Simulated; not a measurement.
Starting structure for H on the 1x1 (0001) surface of WC-type WN (cut with top plane W), one in a 2x2 cell, started at the site 'bridge W-W (span 2.9 Å)'.

```xyz
29
Lattice="5.7361 0.0000 0.0000 -2.8680 4.9676 0.0000 0.0000 0.0000 28.0000" Properties=species:S:1:pos:R:3 pbc="T T T"
W      0.0000     0.0000     9.7136
W     -1.4340     2.4838     9.7136
W      2.8680     0.0000     9.7136
W      1.4340     2.4838     9.7136
N      0.0000     1.6559    11.1256
N     -1.4340     4.1397    11.1256
N      2.8680     1.6559    11.1256
N      1.4340     4.1397    11.1256
W      0.0000     0.0000    12.5511
W     -1.4340     2.4838    12.5511
W      2.8680     0.0000    12.5511
W      1.4340     2.4838    12.5511
N      0.0000     1.6559    14.0000
N     -1.4340     4.1397    14.0000
N      2.8680     1.6559    14.0000
N      1.4340     4.1397    14.0000
W      0.0000     0.0000    15.4489
W     -1.4340     2.4838    15.4489
W      2.8680     0.0000    15.4489
W      1.4340     2.4838    15.4489
N      0.0000     1.6559    16.8744
N     -1.4340     4.1397    16.8744
N      2.8680     1.6559    16.8744
N      1.4340     4.1397    16.8744
W      0.0000     0.0000    18.2864
W     -1.4340     2.4838    18.2864
W      2.8680     0.0000    18.2864
W      1.4340     2.4838    18.2864
H      2.1510     1.2419    19.6464
```

Calculation: PBE (plane waves to 420 eV, PAW).

Model: 29-atom slab, 8.6 Å thick at the start under the adsorbate (thin: gaps and levels are the slab's own), 6x6x1 mesh, Fermi-Dirac 0.1 eV, dipole correction, 12 atoms held, the rest relaxed; held to the start's symmetry, so lower structures may exist; no spin, no spin-orbit, no U, no dispersion correction. Held atoms (counted from 1): 1, 2, 3, 4, 5, 6, 7, 8, 9, 10, 11, 12.

**Question.** Which atoms move most when this structure relaxes, how far, and what energy is gained?

**Answer.** the energy falls by 0.30 eV. At the end it is bonded to 3 W. In PBE it is, or lies within 0.03 eV of, the lowest of the starts that converged. Moves over a fifth of the largest (Å, atoms counted from 1):

```csv
atom,Δx,Δy,Δz
H29,-0.72,-0.41,-0.24
```

Path of the relaxation:

```csv
step,E − E_final (eV),largest force component (eV/Å)
1,0.304,0.585
2,0.235,0.440
3,0.158,0.293
4,0.087,0.265
5,0.020,0.250
6,0.002,0.104
7,0.000,0.051
8,0.000,0.013
```
